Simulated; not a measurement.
InP (F-43m) under biaxial stress in (111) (compression positive): electron conductivity mass by PBE with spin-orbit coupling, rigid bands (plane waves, PAW). The unloaded cell, whose axes the loads refer to:

```
InP
1.0
    0.00000     2.93899     2.93899
    2.93899     0.00000     2.93899
    2.93899     2.93899     0.00000
In P
1 1
Direct
  0.00000   0.00000   0.00000
  0.25000   0.25000   0.25000
```

| biaxial stress in (111) (compression positive) (GPa) | volume per atom (Å³) | electron conductivity mass (mₑ) |
|---|---|---|
| -2 | 25.92 | 0.0557 |
| -1 | 25.65 | 0.0601 |
| 0 | 25.39 | 0.0642 |
| 1 | 25.14 | 0.0679 |
| 2 | 24.91 | ? |
| 3 | 24.68 | 0.0739 |

### Question
Fit a straight line to ln(electron conductivity mass) against the load over the rows given, and predict the row at 2 GPa.

### Answer
The means are x̄ = 0.200 GPa and ȳ = -2.7480; Σ(x − x̄)(y − ȳ) = 0.8305 and Σ(x − x̄)² = 14.80, so the slope is 5.61 % per GPa, and the rows given lie within 1.6 % of the line. At 2 GPa the line gives 0.0709 mₑ; the calculation gives 0.0711 mₑ, 0.33 % from it.

Masses are for dilute carriers at 300 K, harmonic means over directions unless an axis is named. Stresses and pressures are the targets of the relaxation. The structure type is held at every load. Geometry: cell and atoms relaxed with PBEsol.
